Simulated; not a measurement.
(Hf,Ce)O2: CeHfO4

A 24-atom cell of (Hf,Ce)O2 started in the tetragonal zirconia type structure, site fractions Hf 0.500, Ce 0.500, short-range order -0.17 among the nearest mixed sites of the first mixed sublattice (0 is random, a negative value favours unlike neighbours), space group P1 at the end, its cell slightly sheared from right angles.

Method: PBE (plane waves to 420 eV, PAW). Scalar-relativistic, without spin–orbit coupling; the runs are not spin-polarised; PBE gaps are too small against experiment; cerium has no Hubbard term. Its k-point mesh 5×5×2, Fermi–Dirac width 0.01 eV.

| Quantity | Result |
|---|---|
| volume per atom | 12.70 Å³ |
| Ce–O bonds (within 1.22 times the sum of covalent radii) | 2.372 Å on average, from 2.134 to 2.677 (32) |
| Hf–O bonds (within 1.22 times the sum of covalent radii) | 2.188 Å on average, from 2.019 to 2.476 (28) |
| check of the structure type | not passed: over a tenth of the atoms count other neighbours than the ideal type within 1.2 times their shortest bond (scaled by covalent radii), so no mixing enthalpy is given |
| PBE gap over the mesh and listed points off it | 1.82 eV |

```
CELL_PARAMETERS angstrom
      3.77354     3.86402    -0.00606
     -3.72039     3.81072     0.07832
     -0.12246     0.10009    10.60018
ATOMIC_POSITIONS crystal
  Ce 0.48513 0.01437 0.25148
  Ce 0.50685 0.99711 0.75512
  Hf 0.02613 0.53760 0.23797
  Ce 0.02047 0.49627 0.75573
  Hf 0.97632 0.03877 0.01212
  Ce 0.99271 0.99868 0.49784
  Hf 0.54139 0.52811 0.01299
  Hf 0.52043 0.51645 0.51268
  O  0.22347 0.79163 0.11737
  O  0.25635 0.75791 0.61949
  O  0.79077 0.28122 0.13957
  O  0.77104 0.25768 0.63656
  O  0.29118 0.69246 0.36821
  O  0.33428 0.66257 0.86606
  O  0.63324 0.20780 0.40703
  O  0.71399 0.26924 0.90021
  O  0.28109 0.30492 0.10497
  O  0.27818 0.27041 0.60998
  O  0.74146 0.77140 0.12597
  O  0.74070 0.74434 0.62451
  O  0.13507 0.20994 0.33703
  O  0.18901 0.15855 0.86334
  O  0.79142 0.69765 0.37513
  O  0.81240 0.77551 0.88998
```
